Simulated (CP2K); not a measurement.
A short convergence ladder for a (100) slab of P2Ru (cut from a parent of space group no. 58; 6 atoms in the cell)

```
CELL_PARAMETERS angstrom
      5.92973     0.00000     0.00000
      0.00000     2.91201     0.00000
      0.00000     0.00000    18.23510
ATOMIC_POSITIONS crystal
  P  0.87381 0.50000 0.38388
  P  0.12619 0.50000 0.47530
  P  0.62619 0.00000 0.52469
  P  0.37381 0.00000 0.61613
  Ru 0.50000 0.50000 0.42959
  Ru 0.00000 0.00000 0.57041
```

Base method: LDA (Pade form), GPW, DZVP-MOLOPT-SR-GTH basis, GTH-PADE potentials (GTH_POTENTIALS) (CP2K).

Base settings: CUTOFF = 500 Ry; REL_CUTOFF = 50 Ry; SMEAR/METHOD = FERMI_DIRAC; ELECTRONIC_TEMPERATURE = 580.23 K; KPOINTS/SCHEME = MONKHORST-PACK 2 4 1; GAMMA_CENTERED = T; XC_FUNCTIONAL = PADE; P/BASIS_SET = DZVP-MOLOPT-SR-GTH-q5; P/POTENTIAL = GTH-PADE-q5; Ru/BASIS_SET = DZVP-MOLOPT-SR-GTH-q16.

**The vacuum**

The mesh stays at the base's, so the ladder's end is converged at best in this setting alone.

Only quantities that move along the ladder and can be compared are tabulated; forces are left out, as grid noise moves with the cell.

```csv
vacuum between outermost atoms (Å),free energy less the last step's (meV/atom)
3.0,-94.94
4.0,-31.38
5.0,-9.12
6.0,-2.26
7.0,-0.48
8.0,-0.09
10.0,0.00
12.0,0.00
14.0,0.00
17.0,0.01
20.0,0.00
25.0,0.01
30.0,0.00
```

Smallest vacuum between outermost atoms (Å) that holds the free energy within 2 meV/atom of the last step, with all finer ones: 7.0; the step before is off by 2.3 meV/atom.

On the base run: the starting cell comes from a database of computed structures (which also holds hypothetical and non-ambient phases and stackings), without a prior relaxation at this level. The slab is cut from that crystal, and its faces are unrelaxed. Its lattice was rescaled by up to half a per cent. Spin polarisation is off. Values carry the incompleteness of an atom-centred basis. In the base run, forces exceed 1 eV/Å. Without a gap this mesh is coarse (it stands for a supercell whose shortest in-plane vector is 12 Å).
